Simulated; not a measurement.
Given:

```xyz
12
Lattice="3.4284 -0.0017 0.0000 -0.4629 3.3970 0.0000 0.0000 0.0000 29.9171" Properties=species:S:1:pos:R:3 pbc="T T T"
Sn     3.1561     0.2362     7.4904
O      1.5954     1.5993     8.1404
O      3.3154     0.0970     9.6129
Sn     1.7566     1.4585    10.2634
Sn    -0.1901     3.1587    13.5721
O      1.3689     1.7971    14.2198
O     -0.3494     3.2979    15.6975
Sn     1.2095     1.9364    16.3451
Sn     3.1536     0.2384    19.6538
O      1.5947     1.5999    20.3043
O      3.3146     0.0977    21.7768
Sn     1.7541     1.4607    22.4268
```

No spin polarisation.

Computed with r2SCAN+rVV10, no spin-orbit coupling. Γ-centred 10×10×1 mesh, Fermi–Dirac width 0.05 eV. The cell is a slab with vacuum along z.

**Question.** What is the computed gap character?

**Answer.** Indirect, Y₂–Γ (45 % along) → k = (0, 0.400, 0) in the run's primitive reciprocal basis.

**Question.** Predict the band gap.

**Answer.** 2.01 eV.

**Question.** What is the computed smallest direct gap?

**Answer.** 2.25 eV.

No phonon test of stability was made. The cell was made from SnO (space group Cmce, No. 64, once relaxed; a layered crystal, not the common tetragonal litharge form) by this change: a free-standing slab of 3 layers (12 atoms, 4 a layer) is cut normal to the stacking axis, with 15 Å of vacuum and the in-plane cell relaxed.
